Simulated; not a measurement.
**Al2Cu: response to strain**

Base system: Al2Cu (space group I4/mcm, No. 140).

```yaml
crystal:
  lattice:
    - [-3.02979, 3.02979, 2.43726]
    - [3.02979, -3.02979, 2.43726]
    - [3.02979, 3.02979, -2.43726]
  atoms:
    - { symbol: Al, position: [0.65828, 0.15828, 0.81655] }
    - { symbol: Al, position: [0.84172, 0.65828, 0.50000] }
    - { symbol: Al, position: [0.15828, 0.34172, 0.50000] }
    - { symbol: Al, position: [0.34172, 0.84172, 0.18345] }
    - { symbol: Cu, position: [0.25000, 0.25000, 0.00000] }
    - { symbol: Cu, position: [0.75000, 0.75000, 0.00000] }
```

Cartesian axes are those of the cell as printed.

Strains are applied to the cell and any free atomic positions relax; under biaxial strain the out-of-plane vector relaxes too; under stress the whole cell relaxes.

Levels (PAW): PBE (420 eV, scalar-relativistic without spin-orbit coupling); r2SCAN (500 eV, scalar-relativistic without spin-orbit coupling).

The base cell above is that of PBE; each level relaxes its own structures.

Notes on the quantities. energy relative to the base: free energy F.

```tsv
case	energy relative to the base, PBE	energy relative to the base, r2SCAN
biaxial strain +0.92 %, plane normal [001], relaxed out of plane	+1.6 meV/atom	+1.7 meV/atom
biaxial strain +0.96 %, plane normal [001], relaxed out of plane	+1.7 meV/atom	+1.9 meV/atom
biaxial strain +4.52 %, plane normal [001], relaxed out of plane	+35 meV/atom	+40 meV/atom
isotropic strain −3.49 %	+58 meV/atom	+64 meV/atom
isotropic strain +4.43 %	+70 meV/atom	+77 meV/atom
isotropic strain +5.84 %	+116 meV/atom	+128 meV/atom
uniaxial strain ε_yy = −3.63 %	+11 meV/atom	+11 meV/atom
uniaxial strain ε_zz = +1.12 %	+1.0 meV/atom	+1.0 meV/atom
tensor shear ε_xy = −2.75 %	+5.9 meV/atom	+6.2 meV/atom
uniaxial stress, 1 GPa tension along x	+0.4 meV/atom	+0.3 meV/atom
strain tensor (xx, yy, zz, yz, xz, xy) = (−0.64, −2.70, +0.07, −1.76, +0.28, +1.36) %	+11 meV/atom	+12 meV/atom
strain tensor (xx, yy, zz, yz, xz, xy) = (+1.19, +1.96, +1.00, +1.60, +1.72, +0.99) %	+11 meV/atom	+12 meV/atom
```

The two levels differ by at most about 12 meV/atom. Near ties aside, they put the cases in the same order.

A biaxial case was relaxed in a doubled cell and then solved in the primitive one. Without a gap, meshes like the base's 12×12×12 leave anisotropic stresses uncertain by several tenths of a GPa, and small strain energies with them. Stability under load was not tested beyond the relaxation. The final runs are not spin-polarised.
